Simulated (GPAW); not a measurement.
# Equation of state of rock-salt MgO (space group 225): energy against volume (GPAW, LDA)

```
CELL_PARAMETERS angstrom
      0.00000     2.02313     2.02313
      2.02313     0.00000     2.02313
      2.02313     2.02313     0.00000
ATOMIC_POSITIONS crystal
  Mg 0.00000 0.00000 0.00000
  O  0.50000 0.50000 0.50000
```

Method of the run: LDA (Perdew-Wang 92), GPAW PAW datasets LDA (gpaw-data 1.0.1) (plane waves; GPAW). Settings: mode = pw; ecut = 1040 eV; xc = LDA; kpts = 14 14 14; mesh shift (steps) = 0 0 0; occupations.name = fermi-dirac; occupations.width = 0.01 eV; nbands = -4; convergence.density = 1e-05 e/electron; convergence.energy = 1e-05 eV/electron; convergence.bands = -2; symmetry.symmorphic = false; symmetry.tolerance = 0.0005; maxiter = 120. The cell above is the first row's. The rows scale it uniformly. In all rows fractional positions and the k mesh are held. E is the free energy at the stated smearing, counted from the lowest row.

| V (Å^3/atom) | E (meV/atom) |
|---|---|
| 8.281 | 38.28 |
| 8.461 | 21.21 |
| 8.641 | 9.48 |
| 8.821 | 2.57 |
| 9.001 | 0.00 |
| 9.181 | 1.36 |
| 9.361 | 6.26 |
| 9.541 | 14.35 |
| 9.721 | ? |

Using the third-order Birch-Murnaghan form, a cubic in V^(-2/3), estimate the missing E at V = 9.721 from the other rows, showing the fit.

With u = V^(-2/3) - 0.233, the rows have u = 0.011312, 0.007835, 0.004478, 0.001237, -0.001897, -0.004927, -0.007860, -0.010701. Least squares gives E = 1.074 + 954.36·u + 205748·u² + 57231·u³. Residuals (row less fit): 0.000, 0.001, 0.001, 0.001, -0.004, 0.000, 0.004, -0.002; standard error 0.003 (degrees of freedom: 4). Its minimum lies at u = -0.002321, so V0 = (0.230679)^(-3/2) = 9.026. There d²E/du² = 410700 and d³E/du³ = 343400, so B0 = (4/9) × 9.026^(-7/3) × 410700 × 0.160218 = 172 GPa (the last factor turns the table's units into GPa), and B0' = 4 + (2/3) × 0.230679 × (343400)/410700 = 4.1. The program's pressures in the fitted runs (not shown) pass through zero at V = 9.02, 0.02 % from this V0. At the withheld row, u = -0.013454, so E = 1.074 + 954.36 × (-0.013454) + 205748 × (-0.013454)² + 57231 × (-0.013454)³ = 25.337 meV/atom. The calculation gives 25.34 meV/atom, which the fit meets to the printed digits. The row lies outside the fitted rows, so this is an extrapolation. From the scatter of the fitted rows alone, a prediction at this place has a standard error of 0.007 meV/atom, so the miss is 0.4 times that.

Carrying the step between the two nearest rows on in a straight line would have given 22.44, off by 2.90; series whose last step already gives the withheld value aren't shown. The scan was laid around a cell of about the measured size, scaled by a guess for this functional. The runs keep the symmetry of the cell, so they don't test it for distortions. Cutoffs and mesh are single choices, not tested for convergence of this quantity. Series with a scatter that would blur these digits, or in which a gap closes, are not shown. Nor are scans whose minimum lies at an end fitted in this form.
